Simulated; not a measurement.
A calculation on SrSnO3 (Pm-3m, No. 221, 5 atoms in the cell; start mp-546973; a measured phase of this formula has another space group) returned lattice constant a 4.059 Å, bulk modulus 167 GPa, cohesive energy 5.17 eV/atom.

### Question
Which level of theory produced these numbers?
(A) PBEsol
(B) LDA
(C) PBE
(D) r²SCAN

### Answer
D, r²SCAN

The others give: PBE 4.107 Å, 142 GPa, 4.98 eV/atom; LDA 4.017 Å, 172 GPa, 5.99 eV/atom; PBEsol 4.058 Å, 157 GPa, 5.38 eV/atom.

Unless a cell is named, each level is at its own relaxed cell (LDA 12.97, PBE 13.85, PBEsol 13.37, r²SCAN 13.38 Å³/atom).

Caveats: the bulk modulus is −V dP/dV from two relaxed cells at ±2 % in volume (PBE, LDA, PBEsol, r²SCAN); the relaxation could not lower the start's symmetry, so the cell can be a saddle point above a distorted one (PBE, LDA, PBEsol, r²SCAN). The program's density-functional and Hartree–Fock values are scalar-relativistic unless marked +SOC, with PAW data made under PBE.

A start named mp-… is a Materials Project structure, which need not be a measured phase.
